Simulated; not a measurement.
## BaAg2GeS4: response to strain

The parent structure is BaAg2GeS4 (space group I-42m, No. 121; a = 6.7264 Å, c = 8.0504 Å). Axes: x, y, z lie along a, b, c of the conventional cell.

Strains are applied to the cell and any free atomic positions relax; under biaxial strain the out-of-plane vector relaxes too.

All numbers come from DFT with PBEsol, PAW potentials and a 420 eV plane-wave cutoff, no spin-orbit coupling.

Notes on the quantities. energy relative to the base: free energy F.

```json
[
 {"biaxial strain, plane normal [001], relaxed out of plane (%)": "-3", "energy relative to the base (meV/atom)": "11.0"},
 {"biaxial strain, plane normal [001], relaxed out of plane (%)": "-2.25", "energy relative to the base (meV/atom)": "?"},
 {"biaxial strain, plane normal [001], relaxed out of plane (%)": "-1.5", "energy relative to the base (meV/atom)": "2.9"},
 {"biaxial strain, plane normal [001], relaxed out of plane (%)": "-0.75", "energy relative to the base (meV/atom)": "0.7"},
 {"biaxial strain, plane normal [001], relaxed out of plane (%)": "0", "energy relative to the base (meV/atom)": "0.0"}
]
```

Task: Fit ΔE = Aε² + Bε³ (ε in %) to the rows shown and predict the withheld row.

Result: Least squares on the printed values gives A = 1.34 and B = 0.040 meV/atom (largest residual 0.0 meV/atom); this predicts 6.3 meV/atom, and the run gives 6.3 meV/atom, in agreement.

Stability against distortions was not tested.
